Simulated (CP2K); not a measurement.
CP2K run on BaZrO₃ (Pm-3m, 5 atoms in the cell): self-consistent single point.

Method of the run: PBEsol, GPW, DZVP-MOLOPT-SR-GTH basis, GTH-PBE potentials (GTH_POTENTIALS) (CP2K).

The change in words: lattice scaled by 0.98. Reference geometry:
```yaml
crystal:
  lattice:
    - [4.21239, 0.00000, 0.00000]
    - [0.00000, 4.21239, 0.00000]
    - [0.00000, 0.00000, 4.21239]
  atoms:
    - { symbol: Ba, position: [0.00000, 0.00000, 0.00000] }
    - { symbol: Zr, position: [0.50000, 0.50000, 0.50000] }
    - { symbol: O, position: [0.50000, 0.00000, 0.50000] }
    - { symbol: O, position: [0.00000, 0.50000, 0.50000] }
    - { symbol: O, position: [0.50000, 0.50000, 0.00000] }
```

Reference input (self-consistent single point, DFT PBEsol, GPW, DZVP-MOLOPT-SR-GTH basis, GTH-PBE potentials (GTH_POTENTIALS)): CUTOFF = 500 Ry; REL_CUTOFF = 40 Ry; SMEAR/METHOD = FERMI_DIRAC; ELECTRONIC_TEMPERATURE = 580.23 K; KPOINTS/SCHEME = MONKHORST-PACK 8 8 8; GAMMA_CENTERED = T; XC_FUNCTIONAL = PBE:PBESOL; Ba/BASIS_SET = DZVP-MOLOPT-SR-GTH-q10; Ba/POTENTIAL = GTH-PBE-q10; Zr/BASIS_SET = DZVP-MOLOPT-SR-GTH-q12; Zr/POTENTIAL = GTH-PBE-q12; O/BASIS_SET = DZVP-MOLOPT-SR-GTH-q6. This run's input differs from it in these lines:

```diff
@@ -67,5 +67,5 @@
     &CELL
-      A 4.21239000 0.00000000 0.00000000
-      B 0.00000000 4.21239000 0.00000000
-      C 0.00000000 0.00000000 4.21239000
+      A 4.12814200 0.00000000 0.00000000
+      B 0.00000000 4.12814200 0.00000000
+      C 0.00000000 0.00000000 4.12814200
       PERIODIC XYZ
```

The program printed (abridged):

```
 SCF WAVEFUNCTION OPTIMIZATION

  Step     Update method      Time    Convergence         Total energy    Change
     1 NoMix/Diag. 0.30E+00      -     1.89463632      -121.5393065391 -1.22E+02
     2 Broy./Diag. 0.30E+00      -     0.21194655      -117.0932825610  4.45E+00
     3 Broy./Diag. 0.30E+00      -     0.11541635      -120.3034164584 -3.21E+00
     4 Broy./Diag. 0.30E+00      -     0.05185857      -121.0275955403 -7.24E-01
     5 Broy./Diag. 0.30E+00      -     0.03621558      -120.5528170655  4.75E-01
     6 Broy./Diag. 0.30E+00      -     0.00679956      -120.8415621273 -2.89E-01
   [... 4 lines left out ...]
    11 Broy./Diag. 0.30E+00      -     0.00001008      -120.8183274897  1.33E-04
    12 Broy./Diag. 0.30E+00      -     0.00000269      -120.8183571496 -2.97E-05
    13 Broy./Diag. 0.30E+00      -     0.00000143      -120.8183512008  5.95E-06
    14 Broy./Diag. 0.30E+00      -     0.00000010      -120.8183477853  3.42E-06
  *** SCF run converged in    14 steps ***

  Overlap energy of the core charge distribution:               0.00000000002006
  Self energy of the core charge distribution:               -263.24744007745778
  Core Hamiltonian energy:                                     65.05638126857589
  Hartree energy:                                              97.57241327316672
  Exchange-correlation energy:                                -20.19970224955705
  Electronic entropic energy:                                  -0.00000000000000
  Fermi energy:                                                 0.36600206637656

  Total energy:                                              -120.81834778525217
  Total energy (extrapolated to T->0):                       -120.81834778525217

   [... lines left out ...]

 STRESS| Analytical stress tensor [bar]
 STRESS|                        x                   y                   z
 STRESS|      x        8.86269277267E+04  -5.27702405554E-05  -5.27680742573E-05
 STRESS|      y       -5.27702405554E-05   8.86268057569E+04  -5.27706271968E-05
 STRESS|      z       -5.27680742573E-05  -5.27706271968E-05   8.86267448187E+04
 STRESS| 1/3 Trace                                             8.86268261008E+04
```

The run converged in 14 iterations. Against the reference run the free energy rises by 17.5 meV/atom, the pressure goes from -1.89 to 8.86 GPa and the gap on the mesh goes from 2.994 to 3.111 eV.

The starting cell comes from a database of computed structures (which also holds hypothetical and non-ambient phases and stackings), without a prior relaxation at this level. For this run, on top of that: lattice scaled by 0.98. Values carry the incompleteness of an atom-centred basis. The potentials were made for another functional than the one used. With a pressure of about 9 GPa the cell is away from its equilibrium volume at this level.

Cost on one core of a shared machine: roughly 70 s.
